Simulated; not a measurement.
## F on the 1x1 (100) surface of LaB6 (cut with top plane La), one in a 1x1 cell, started at the site 'hollow B-B-La-La'

Calculation: PBE (plane waves to 420 eV, PAW).

Slab: 16 atoms, 7.7 Å thick at the start under the adsorbate (thin: gaps and levels are the slab's own); k 8x8x1, smearing 0.1 eV, dipole-corrected; 7 atoms held, the rest relaxed; symmetry of the start imposed; no spin, no spin-orbit, no U, no dispersion correction. At the end it is bonded to La. In PBE it is, or lies within 0.03 eV of, the lowest of the starts that converged.

```yaml
adsorption energy against ½ F2(g): -4.53 eV
work_function_of_the_top_face: 4.11 eV
change_of_the_work_function: 1.92 eV
change_of_the_step_from_the_bottom_to_the_top_vacuum_level_against_the_clean_slab: 1.91 eV
energy_released_by_relaxation: 0.96 eV
height of the binding atom over the mean of the host atoms within 0.3 Å of the top one: 1.272 Å
nearest_host_atoms_of_the_binding_atom: La at 2.44 Å (two, as F bridges La and its periodic image), B at 3.00 Å (also two, with the image), B at 3.54 Å
largest_move_of_a_host_atom: 0.40 Å
cost: about 4 core-minutes (a rough figure)
```

A negative adsorption energy means that the adsorbate is more stable on the surface than in its reference.
